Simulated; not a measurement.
Take HfN in the rock salt structure (space group Fm-3m, No. 225; relaxed with 0.1 eV smearing) as the base.

```xyz
2
Lattice="0.0000 2.2741 2.2741 2.2741 0.0000 2.2741 2.2741 2.2741 0.0000" Properties=species:S:1:pos:R:3 pbc="T T T"
N      0.0000     0.0000     0.0000
Hf     2.2741     2.2741     2.2741
```

Cartesian axes are those of the cell as printed.

All numbers come from PBE/PAW, without spin-orbit coupling, earlier PAW set.

For the base:

| Property | Value |
|---|---|
| Volume per atom | 11.76 Å³ |

Now apply this change: uniaxial stress, 3 GPa compression along x; all other stress components relax to zero.

What does the calculation give for the secant Young's modulus along x after the change?

The secant Young's modulus along x is 550 GPa.

Estimate the effect on the energy relative to the base.

The energy rises by 0.6 meV/atom.

Predict the new volume per atom.

The volume per atom drops by 0.04 Å³, from 11.76 Å³ to 11.72 Å³.

Load acts through the strain it causes; cell and atoms are relaxed under it. Beyond what the load breaks, stability against distortions was not tested. All final runs are without spin polarisation. An odd electron count without spin: HfN.
